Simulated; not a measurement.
Lattice constant a of MoP (model structure, started from the TiAs type, P6₃/mmc, No. 194, 8 atoms in the cell) at several levels of theory

No measured value is used here.

```csv
level (code),value (Å)
PBE,3.153
PBEsol,?
PBE-D3(BJ),3.062
```

Problem. Some entries are withheld; supply them.

Solution. 
- PBEsol, value (Å): 3.068

The cell changes shape as well as size: c is 13.62 Å under PBE but 13.86 Å under PBEsol and PBE-D3(BJ), so a shortens while c lengthens. The relaxations may have ended in different minima, so the drop in a is no measure of how much PBEsol usually shortens bonds.

The program's density-functional and Hartree–Fock values are scalar-relativistic unless marked +SOC, with PAW data made under PBE.

A model structure was made by putting elements into a prototype or built by hand; it is no filed structure, need not be a known phase, and can be a saddle point held by its symmetry.
